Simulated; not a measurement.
Consider MoP (space group P-6m2, No. 187; a = 3.242 Å, c = 3.194 Å).

Structures relaxed with PBE, PAW, 420 eV (without spin-orbit coupling).

Base:

Simulated powder pattern, Mo Kα, λ = 0.71073 Å (kinematic, ideal powder, no thermal factors, no anomalous dispersion; the 14 strongest lines at most, above 2 %, up to 2θ = 40°):

```tsv
2θ (°)	I/Imax (%)	hkl
12.78	17	(001)
14.54	61	(100)
19.40	100	(101)
25.33	28	(110)
25.71	8.9	(002)
28.47	11	(111)
29.33	8.3	(200)
29.67	16	(102)
32.11	22	(201)
36.41	18	(112)
39.13	6.5	(210)
39.40	6.4	(202)
```

After one change:

Simulated powder pattern, Mo Kα, λ = 0.71073 Å (kinematic, ideal powder, no thermal factors, no anomalous dispersion; the 14 strongest lines at most, above 2 %, up to 2θ = 40°):

| 2θ (°) | I/Imax (%) |
|---|---|
| 12.87 | 17 |
| 14.77 | 60 |
| 19.64 | 100 |
| 25.73 | 28 |
| 25.91 | 9.0 |
| 28.87 | 11 |
| 29.80 | 8.1 |
| 29.95 | 16 |
| 32.58 | 22 |
| 36.84 | 18 |
| 39.77 | 6.4 |
| 39.89 | 6.3 |

Question: What was done to the base?
(A) pressure 9 GPa
(B) pressure −1 GPa
(C) pressure −2 GPa
(D) pressure 30 GPa

Answer: A, pressure 9 GPa. Its volume per atom is 13.99 Å³ against 14.53 Å³, and its space group is P-6m2 (No. 187).

Load acts through the strain it causes; cell and atoms are relaxed under it. Whether these cells are dynamically stable was not tested. No other phases were tried under pressure. The final runs are not spin-polarised. An odd electron count without spin: MoP.
